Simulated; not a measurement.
Base system: CdTe in the zinc blende structure (space group F-43m, No. 216; a = 6.618 Å).

The other end (x = 1) is ZnTe in the zinc blende structure (space group F-43m, No. 216): 29.49 Å³/atom, gap 1.08 eV.

The values are results of plane-wave PAW DFT at the PBE level (unnamed code 420 eV), without spin-orbit coupling, not measurements.

Zn replaces a fraction x of Cd; each row is one arrangement (x, atoms in the cell, starting space group or random), fully relaxed.

One change was made to it. Results:

```tsv
quantity	base	after
mixing energy	–	+12 meV/atom
mean first-shell distances	–	Cd–Te 2.852 Å (end compound 2.866 Å), Zn–Te 2.726 Å (end compound 2.676 Å)
volume per atom	36.23 Å³	34.48 Å³
gap character (in this cell's own zone, which can be folded)	direct at Γ	direct at Γ
```

**Question.** What was done to the base?
A) x(Zn) = 0.25, 8 atoms, Amm2
B) x(Zn) = 0.333, 6 atoms, Imm2
C) x(Zn) = 0.75, 8 atoms, P-43m

**Answer.** A, x(Zn) = 0.25, 8 atoms, Amm2. For comparison, the mean first-shell distances in the other runs: x(Zn) = 0.75, 8 atoms, P-43m gives Cd–Te 2.827 Å (end compound 2.866 Å), Zn–Te 2.691 Å (end compound 2.676 Å); x(Zn) = 0.333, 6 atoms, Imm2 gives Cd–Te 2.858 Å (end compound 2.866 Å), Zn–Te 2.695 Å (end compound 2.676 Å).

Each cell is one ordered arrangement of few atoms, which overstates ordering effects compared with a random alloy. With Te present, leaving out spin-orbit coupling can change the band edges. No phonon test of stability was made. Labels are those of the standard path for the cell's own space group.
